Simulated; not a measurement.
# Cl on the 1x1 (0001) surface of Ti3Al (cut with top plane Al + 3 Ti), one in a 1x1 cell, started at the site 'top Ti'

Host crystal: Ti3Al, a metal or without a clear band gap (PBE).

Calculation: r2SCAN, at the PBE geometry (plane waves to 500 eV, PAW).

Model: 17-atom slab, 7.1 Å thick at the start under the adsorbate (thin: gaps and levels are the slab's own), 6x6x1 mesh, Fermi-Dirac 0.1 eV, dipole correction, single point; on the structure that PBE left under its start's symmetry; no spin, no spin-orbit, no U, no dispersion correction. At the end it is bonded to 3 Ti. In PBE it is, or lies within 0.03 eV of, the lowest of the starts that converged; the order may differ at this level.

```json
{
  "adsorption energy against ½ Cl2(g) at the same level": "-4.00 eV",
  "work_function_of_the_top_face": "4.36 eV",
  "change_of_the_work_function": "-0.001 eV",
  "change_of_the_step_from_the_bottom_to_the_top_vacuum_level_against_the_clean_slab": "0.002 eV",
  "height of the binding atom over the mean of the host atoms within 0.3 Å of the top one": "1.819 Å",
  "nearest_host_atoms_of_the_binding_atom": "Ti at 2.53 Å, Ti at 2.53 Å, Ti at 2.53 Å",
  "caution": "the clean host was not checked against rearrangement in a larger or rattled cell",
  "note": "in the relaxation the adsorbate left its starting site by 1.7 Å",
  "cost": "about 2.1 core-minutes (a rough figure)"
}
```

A negative adsorption energy means that the adsorbate is more stable on the surface than in its reference.
